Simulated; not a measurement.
The reference is Cr₂As (space group P4/nmm, No. 129; a = 3.499 Å, c = 6.221 Å; ferrimagnetic).

The values are results of DFT with PBEsol, PAW potentials and a 420 eV plane-wave cutoff, no spin-orbit coupling, not measurements.

For the base:

* **Largest site moment**: 1.30 μB
* **c/a ratio**: 1.778
* **Lattice parameter a**: 3.499 Å

It is then changed as follows: cell and atoms relaxed at a pressure of 3 GPa.

**Question.** How does this affect the largest site moment?

**Answer.** The largest site moment drops by 0.06 μB to 1.24 μB.

**Question.** How does this affect the c/a ratio?

**Answer.** The c/a ratio grows by 0.0027, from 1.778 to 1.780.

**Question.** Predict the new lattice parameter a.

**Answer.** The lattice parameter a falls by 0.0197 Å, from 3.499 Å to 3.480 Å.

The magnetic state is the one reached from the starting moments; the real material's order can differ, and small cells can't hold many antiferromagnetic ones. Load acts through the strain it causes; cell and atoms are relaxed under it. Whether these cells are dynamically stable was not tested. Starting moments died away, wholly or in part, for the base; another magnetic solution may exist.
